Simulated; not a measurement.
A geometry from early in the relaxation of Cu on the 1x1 (101) (indexed on the two-atom tetragonal cell) surface of TiAl (cut with top plane Al + Ti), one in a 2x1 cell, started at the site 'top Al'.

```
CELL_PARAMETERS angstrom
      5.65099     0.00000     0.00000
      0.00000     4.95231     0.00000
      0.00000     0.00000    26.00000
ATOMIC_POSITIONS crystal
  Al 0.00000 0.66085 0.36361
  Al 0.50000 0.66085 0.36361
  Ti 0.25000 0.16285 0.36891
  Ti 0.75000 0.16285 0.36891
  Al 0.00000 0.34787 0.45491
  Al 0.50000 0.34787 0.45491
  Ti 0.25000 0.84801 0.45596
  Ti 0.75000 0.84801 0.45596
  Al 0.00000 0.02920 0.54543
  Al 0.50000 0.02738 0.54574
  Ti 0.25024 0.52835 0.54564
  Ti 0.74976 0.52835 0.54564
  Al 0.00000 0.71038 0.63406
  Al 0.50000 0.71036 0.63804
  Ti 0.25185 0.20706 0.63385
  Ti 0.74815 0.20706 0.63385
  Cu 0.00000 0.70203 0.72153
```

Slab: 17 atoms, 7.1 Å thick at the start under the adsorbate (thin: gaps and levels are the slab's own); k 5x6x1, smearing 0.1 eV, dipole-corrected; one frame; start symmetry kept, larger cells not searched; no spin, no spin-orbit, no U, no dispersion correction.

### Question
Which of the free atoms feel forces over three tenths of the largest in PBE, and what are they? Held atoms (counted from 1): 1, 2, 3, 4, 5, 6, 7, 8.

### Answer


```
atom  Fx (eV/Å)     Fy     Fz
----  ---------  -----  -----
Al13       0.00  -0.01  -0.51
Cu17       0.00  -0.12  -0.31
```
